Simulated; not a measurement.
**Li, point defects**

The parent structure is a 12-atom supercell of Li in the bcc (W type) structure (space group Im-3m, No. 229; a = 3.476 Å) at its relaxed geometry.

One neutral defect a cell, atoms relaxed at fixed cell.

Level of theory: r2SCAN (PAW; 500 eV plane waves; spin-orbit coupling left out), earlier PAW set.

```csv
case,largest displacement of a host atom from its site in the perfect cell,pressure
perfect supercell,–,0.0 GPa
Na on a Li site,(withheld),(withheld)
"Rb on a Li site, symmetric start",0.28 Å,2.6 GPa
"Li interstitial (started 1.83 Å from the nearest host atom), unshaken start",1.18 Å,1.3 GPa
H interstitial (started 1.83 Å from the nearest host atom),(withheld),(withheld)
Li interstitial (started 1.76 Å from the nearest host atom),1.02 Å,1.3 GPa
```

What belongs in the blanks?


- Na on a Li site, largest displacement of a host atom from its site in the perfect cell: 0.11 Å
- Na on a Li site, pressure: 0.9 GPa
- H interstitial (started 1.83 Å from the nearest host atom), largest displacement of a host atom from its site in the perfect cell: 0.40 Å
- H interstitial (started 1.83 Å from the nearest host atom), pressure: -0.4 GPa

The cell is small, so the values are those of an ordered compound at a high defect concentration; dilute-limit values will differ. The Rb defect, with its symmetric start, kept the site's symmetry and may sit on a saddle. The Li interstitial with the unshaken start had no symmetry to keep; the other defects started slightly shaken. The final runs are not spin-polarised.
